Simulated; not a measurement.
**Short convergence ladders for Al₃Sc (Pm-3m, 4 atoms in the cell)**

```
CELL_PARAMETERS angstrom
      4.08770     0.00000     0.00000
      0.00000     4.08770     0.00000
      0.00000     0.00000     4.08770
ATOMIC_POSITIONS crystal
  Sc 0.00000 0.00000 0.00000
  Al 0.00000 0.50000 0.50000
  Al 0.50000 0.00000 0.50000
  Al 0.50000 0.50000 0.00000
```

Base method: PBE, PAW files (plane waves).

Base settings: basis.ecutwfc = 420 eV; kpoints.mp_grid.grid = 8 8 8; hamiltonian.xc = pbe; hamiltonian.pseudopotentials = {kind: paw} (the program's default PAW files); scf.occupations.method = fermi_dirac; scf.occupations.width = 0.1 eV.

Core times come from one kind of shared machine, to one figure; runs under 30 s give none.

**Zone-centre phonons against the mesh**

In this ladder: phonons.method = dfpt.

Frequencies are those of the unrelaxed cell, without the LO-TO term of polar crystals.

Only quantities that move along the ladder and can be compared are tabulated.

| kpoints.mp_grid.grid | highest zone-centre frequency (cm⁻¹) | lowest optical frequency (cm⁻¹) | core time / last (rough) |
|---|---|---|---|
| 2 2 2 | 279.6 | 212.8 | – |
| 3 3 3 | 345.0 | 237.1 | – |
| 4 4 4 | 331.7 | 231.8 | – |
| 5 5 5 | 342.4 | 234.5 | – |
| 6 6 6 | 336.0 | 236.3 | – |
| 10 10 10 | 335.2 | 237.6 | 0.1 |
| 12 12 12 | 335.8 | 237.6 | 0.2 |
| 15 15 15 | 336.4 | 237.2 | 0.3 |
| 18 18 18 | 336.2 | 237.3 | 1 |

Coarsest kpoints.mp_grid.grid that holds the lowest optical frequency within 2 cm⁻¹ of the last step, with all finer ones: 6 6 6; the step before is off by 2.8 cm⁻¹.

Coarsest kpoints.mp_grid.grid that holds the highest zone-centre frequency within 2 cm⁻¹ of the last step, with all finer ones: 6 6 6; the step before is off by 6.1 cm⁻¹.

**The q mesh of the phonons**

In this ladder: kpoints.mp_grid.grid = 12 12 12; phonons.method = dfpt.

Only quantities that move along the ladder and can be compared are tabulated.

Thermal sums run over frequencies interpolated from this q mesh.

| phonons.qmesh | zero-point energy (meV/atom) | core time / last (rough) |
|---|---|---|
| 1 1 1 | 44.23 | 0.05 |
| 2 2 2 | 44.75 | 0.2 |
| 3 3 3 | 44.86 | 1 |

Coarsest phonons.qmesh that holds the zero-point energy within 0.5 meV/atom of the last step, with all finer ones: 2 2 2, at about 0.2 of the last step's time; the step before is off by 0.63 meV/atom.

On the base run: the starting cell has typed, rounded lattice constants, without a prior relaxation at this level. Its lattice was rescaled by up to half a per cent.

Keys are those of the program.
